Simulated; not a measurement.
**wurtzite BN (P6_3mc), uniaxial stress along c: does the functional matter?**

Space group P6₃mc (No. 186); a = 2.541 Å, b = 2.541 Å, c = 4.203 Å, α = 90.00°, β = 90.00°, γ = 120.00°

```
atom  site  symmetry       x       y       z
----  ----  --------  ------  ------  ------
B       2b       3m.  0.3333  0.6667  0.0003
N       2b       3m.  0.3333  0.6667  0.3747
```

One set of cells (cell and atoms relaxed with PBEsol, then loaded; compression positive), bands by the program at 2 levels.

| Level | gap at -18.00 GPa (eV) | gap unloaded (eV) | gap at 18.00 GPa (eV) |
|---|---|---|---|
| PBE | 5.159 | 5.192 | 5.261 |
| r2SCAN | 5.698 | 5.737 | 5.814 |

### Question
Which carries over between levels, the gap or its change?

### Answer
Loaded minus unloaded: PBE -0.033 and 0.069 eV; r2SCAN -0.039 and 0.077 eV. The unloaded gaps spread over 0.545 eV and the shifts over 0.008 eV, so the levels agree better on the shift. Adding the shifts of PBE to the unloaded gap of r2SCAN gives 5.704 and 5.806 eV, against 5.698 and 5.814 eV computed.

 Gaps are resolved to about 0.01 eV; the mean electron masses of the levels agree within half at each load. Every relaxation keeps the wurtzite phase, so a transition, a distortion that breaks the symmetry or fracture can't show. Wurtzite isn't the common bulk form of this compound.
